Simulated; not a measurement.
A calculation on bcc Ca (high-temperature phase) returned lattice constant a 4.384 Å, cohesive energy 1.89 eV/atom.

Q: Which level of theory produced these numbers?
(A) PBE
(B) LDA
(C) r²SCAN
(D) PBE0

A: A, PBE

The others give: r²SCAN 4.425 Å, 2.07 eV/atom; PBE0 4.458 Å, 1.75 eV/atom; LDA 4.217 Å, 2.19 eV/atom.

Unless a cell is named, each level is at its own relaxed cell (LDA 37.51, PBE 42.14, PBE0 44.28, r²SCAN 43.32 Å³/atom).

Caveats: symmetry holds this phase in the static calculation, where it need not be a minimum (r²SCAN, PBE0, LDA, PBE). The program's density-functional and Hartree–Fock values are scalar-relativistic unless marked +SOC, with PAW data made under PBE.
